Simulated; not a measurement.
**Response to strain in Au**

Consider Au in the fcc (Cu type) structure (space group Fm-3m, No. 225; a = 4.158 Å; relaxed with 0.1 eV smearing). Axes: x, y, z lie along the cube axes.

Strains are applied to the cell and any free atomic positions relax; under biaxial strain the out-of-plane vector relaxes too.

Method: PBE (PAW; 420 eV plane waves; no spin-orbit coupling).

Candidates:
(a) biaxial strain −3.00 %, plane normal [001], relaxed out of plane
(b) biaxial strain +2.50 %, plane normal [001], relaxed out of plane
(c) biaxial strain −0.50 %, plane normal [001], relaxed out of plane

Notes on the quantities. energy relative to the base: free energy F.

### Question
Order them by energy relative to the base, highest first.

### Answer
(a) biaxial strain −3.00 %, plane normal [001], relaxed out of plane (+7.9 meV/atom), (b) biaxial strain +2.50 %, plane normal [001], relaxed out of plane (+2.6 meV/atom), (c) biaxial strain −0.50 %, plane normal [001], relaxed out of plane (+0.1 meV/atom)

Stability against distortions was not tested.
